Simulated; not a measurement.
Base system: GaP in the zinc blende structure (space group F-43m, No. 216; a = 5.439 Å).

The other end (x = 1) is AsP in the zinc blende structure (space group F-43m, No. 216; a hypothetical phase, not in the database extracts checked): 23.90 Å³/atom, gap zero; this end may not be an ambient phase.

Method: PBEsol, without spin-orbit coupling, earlier PAW set.

Before the change:

| Property | Value |
|---|---|
| Volume per atom | 20.11 Å³ |

The change: a fraction x = 0.333 of the Ga sites is given to As, ordered in a cell of 6 atoms (starting symmetry P3m1) and fully relaxed.

Tabulated Pauling electronegativity and covalent radius: Ga 1.81, 1.22 Å; As 2.18, 1.19 Å.

Starting cell:

```
Ga2AsP3
1.0
   -2.77518     0.00000    -2.77518
    2.77518    -2.77518     0.00000
   -5.55035    -5.55035     5.55035
P Ga As
3 2 1
Direct
  0.00000   0.00000   0.75000
  0.33333   0.66667   0.41667
  0.66667   0.33333   0.08333
  0.00000   0.00000   0.00000
  0.33333   0.66667   0.66667
  0.66667   0.33333   0.33333
```

Estimate the effect on the mixing energy.

The mixing energy amounts to +0.03 eV/atom (to 0.01 eV only: unlike meshes or grids) (against an end that may be hypothetical).

What does the calculation give for the volume per atom after the change?

The volume per atom rises by 0.51 Å³ to 20.62 Å³.

These are small ordered cells, not random alloys; other orderings at the same x differ. Stability against distortions was not tested. All final runs are without spin polarisation. At x = 0.333 the cell changed shape strongly in the relaxation (hexagonal a from 3.92 to 4.10 Å, c from 9.61 to 8.50 Å): each P atom keeps its four neighbours, but the structure is a heavily distorted zinc blende.
